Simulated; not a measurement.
Al₄C₃ (R-3m, No. 166), treated with PBE (PAW).

Settings: plane-wave cutoff 500 eV, scalar-relativistic PAW data made under PBE.

Computed at the level's own relaxed cell.

Task: What does this level give for the volume per atom, lattice constant a and c axis length?

Result: 
volume per atom: 11.66 Å³/atom
lattice constant a: 3.355 Å
c axis length: 25.124 Å

Computed values are for the static lattice.

It cost very roughly 4 core-minutes of CPU time.

The program is a quantum-chemistry and plane-wave code.
